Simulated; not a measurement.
# Cs2SnI6: pressure series

Base system: Cs₂SnI₆ (space group Fm-3m, No. 225).

```xyz
9
Lattice="0.0000 5.7751 5.7751 5.7751 0.0000 5.7751 5.7751 5.7751 0.0000" Properties=species:S:1:pos:R:3 pbc="T T T"
Cs     2.8876     2.8876     2.8876
Cs     8.6627     8.6627     8.6627
Sn     0.0000     0.0000     0.0000
I      2.8700     5.7751     5.7751
I      8.6802     5.7751     5.7751
I      5.7751     2.8700     5.7751
I      5.7751     8.6802     5.7751
I      5.7751     5.7751     2.8700
I      5.7751     5.7751     8.6802
```

Cell and atoms are relaxed at each pressure.

Method: DFT with PBEsol, PAW potentials and a 420 eV plane-wave cutoff, spin-orbit coupling left out.

```csv
case,band gap,volume per atom
base,zero,42.80 Å³
pressure −1 GPa,0.55 eV,52.25 Å³
pressure 0.3 GPa,zero,41.77 Å³
pressure 0.7 GPa,zero,40.66 Å³
pressure 1.5 GPa,zero,38.99 Å³
pressure 3 GPa,zero,36.82 Å³
pressure 5 GPa,zero,34.77 Å³
pressure 7.5 GPa,zero,32.94 Å³
pressure 10 GPa,zero,31.54 Å³
```

With I present, leaving out spin-orbit coupling can change the band edges. Load acts through the strain it causes; cell and atoms are relaxed under it. Whether these cells are dynamically stable was not tested. No other phases were tried under pressure. All final runs are without spin polarisation. The zero or small gap of Cs2SnI6 can change with the level of theory.
